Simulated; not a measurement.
Take BP in the zinc blende structure (space group F-43m, No. 216) as the base.

```xyz
2
Lattice="0.0000 2.2683 2.2683 2.2683 0.0000 2.2683 2.2683 2.2683 0.0000" Properties=species:S:1:pos:R:3 pbc="T T T"
B      0.0000     0.0000     0.0000
P      1.1341     1.1341     1.1341
```

Cartesian axes are those of the cell as printed.

The values are results of r2SCAN, without spin-orbit coupling, not measurements.

Strains are applied to the cell and any free atomic positions relax.

One change was made to it. Results:

The shortest interatomic distance drops by 1.3 pm to 195.1 pm; the energy grows by 5.3 meV/atom; the band gap decreases by 0.35 eV (1.41 eV → 1.06 eV).

Q: Which change produced these results?
(A) uniaxial strain ε_zz = −2.00 %
(B) uniaxial strain ε_zz = −0.50 %
(C) uniaxial strain ε_zz = −2.50 %

A: A, uniaxial strain ε_zz = −2.00 %. For comparison, the band gap in the other runs: uniaxial strain ε_zz = −2.50 % gives 0.97 eV; uniaxial strain ε_zz = −0.50 % gives 1.32 eV.

Stability against distortions was not tested.
